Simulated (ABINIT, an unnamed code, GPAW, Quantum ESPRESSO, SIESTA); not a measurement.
## One structure in several programs: Li5Mg (C2, 6 atoms in the cell)

Self-consistent single point.

```
CELL_PARAMETERS angstrom
      4.56066    -2.63391     0.00000
      4.56066     2.63391     0.00000
     -3.01374     0.00000     4.97391
ATOMIC_POSITIONS crystal
  Li 0.00317 0.99683 0.00000
  Li 0.33010 0.33314 0.99974
  Li 0.66686 0.66990 0.00026
  Li 0.50039 0.16721 0.50118
  Li 0.83279 0.49961 0.49882
  Mg 0.16669 0.83331 0.50000
```

Shared settings, as the unnamed code writes them: kpoints.mp_grid.grid = 3 3 3; scf.occupations.method = fermi_dirac; scf.occupations.width = 0.05 eV. Potentials and cutoffs stand in the table.

```json
[
 {"code": "SIESTA", "model": "GGA PBEsol, numerical atomic orbitals DZP, PseudoDojo PBEsol standard norm-conserving potentials (rewritten from UPF to PSML)", "pressure (GPa)": "1.05", "largest force (eV/Å)": "0.092", "cutoff": "grid 300 Ry"},
 {"code": "unnamed code", "model": "PBEsol, PAW files made with PBE", "pressure (GPa)": "0.28", "largest force (eV/Å)": "0.065", "cutoff": "420 eV"},
 {"code": "Quantum ESPRESSO", "model": "PBEsol, SSSP 1.1.2 efficiency (PBE) pseudopotentials", "pressure (GPa)": "0.31", "largest force (eV/Å)": "0.065", "cutoff": "40 Ry"},
 {"code": "ABINIT", "model": "PBEsol, PAW (JTH v2.0 PBE PAW, files made for PBE)", "pressure (GPa)": "-0.22", "largest force (eV/Å)": "0.066", "cutoff": "40 Ry"},
 {"code": "GPAW", "model": "PBEsol, GPAW PAW datasets PBEsol (made by gpaw-setup)", "pressure (GPa)": "0.32", "largest force (eV/Å)": "0.065", "cutoff": "850 eV"}
]
```

The spread over the programs that give each value: pressure within 1.27 GPa; largest force within 0.027 eV/Å.

SIESTA uses small atom-centred bases, whose incompleteness enters pressures, forces and empty levels differently from a plane-wave cutoff. The unnamed code's pressure is given at a fixed set of plane waves, as the other plane-wave codes print theirs.

On the base mesh (6 6 6) the same programs gave: the unnamed code pressure 0.18 GPa; Quantum ESPRESSO pressure 0.21 GPa; ABINIT pressure -0.32 GPa; GPAW pressure 0.22 GPa; SIESTA pressure 0.92 GPa. The largest force is far from converged on the 3 3 3 mesh: on 6 6 6 it falls from 0.066 to 0.035 eV/Å in ABINIT and from 0.092 to 0.057 eV/Å in SIESTA.

The starting cell comes from a database of computed structures (which also holds hypothetical and non-ambient phases and stackings), without a prior relaxation at this level. Its lattice was rescaled by a random factor within 2.5 % of one.

Keys are those of the unnamed code.
